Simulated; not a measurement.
# Cl on the 1x1 (110) surface of bcc Mo, one in a 2x1 cell, started at the site 'hollow Mo-Mo-Mo'

The numbers are results of PBE (plane waves to 420 eV, PAW), not measurements.

Slab: 9 atoms, 6.5 Å thick at the start under the adsorbate (thin: gaps and levels are the slab's own); k 6x12x1, smearing 0.1 eV, dipole-corrected; 4 atoms held, the rest relaxed; no symmetry held; no spin, no spin-orbit, no U, no dispersion correction. At the end it is bonded to 3 Mo. The Cl atoms stand in close rows, one Mo-Mo spacing apart, so the adsorption energy includes their repulsion. In PBE it is, or lies within 0.03 eV of, the lowest of the starts that converged.

```
Item                                                                                                                       Value
--------------------------------------------------------------------------------------  ----------------------------------------
adsorption energy against ½ Cl2(g)                                                                                      -2.21 eV
work function of the top face                                                                                            4.29 eV
change of the work function                                                                                             -0.30 eV
change of the step from the bottom to the top vacuum level, against the clean slab                                      -0.24 eV
energy released by relaxation                                                                                            0.19 eV
height of the binding atom over the mean of the host atoms within 0.3 Å of the top one                                   1.871 Å
two nearest host atoms of the binding atom                                                            Mo at 2.46 Å, Mo at 2.53 Å
largest move of a host atom                                                                                               0.13 Å
cost                                                                                       about 6 core-minutes (a rough figure)
```

A negative adsorption energy means that the adsorbate is more stable on the surface than in its reference.
